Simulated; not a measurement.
Base system: Ni$_{2}$Si (space group P6_3/mmc, No. 194; a = 3.912 Å, c = 4.992 Å; non-magnetic).

The values are results of PBE, PAW, 420 eV (no spin-orbit coupling), earlier PAW set, not measurements.

Before the change:

The lattice parameter a is 3.912 Å. The magnetic state is non-magnetic.

It is then changed as follows: Ru takes the place of Si on all its sites; the structure is relaxed again.

### Question
How does this affect the lattice parameter a and magnetic state?

### Answer
The lattice parameter a increases by 0.234 Å (3.912 Å → 4.146 Å); the magnetic state changes from non-magnetic to ferromagnetic.

Other magnetic orders, which the real material may have, were not ruled out. No phonon test of stability was made. As relaxed here, Ni2Ru is a hypothetical phase, not in the database extracts checked. Seeded moments were not kept for the base. Spin-polarised in the final run: Ni2Ru; the other runs are not.
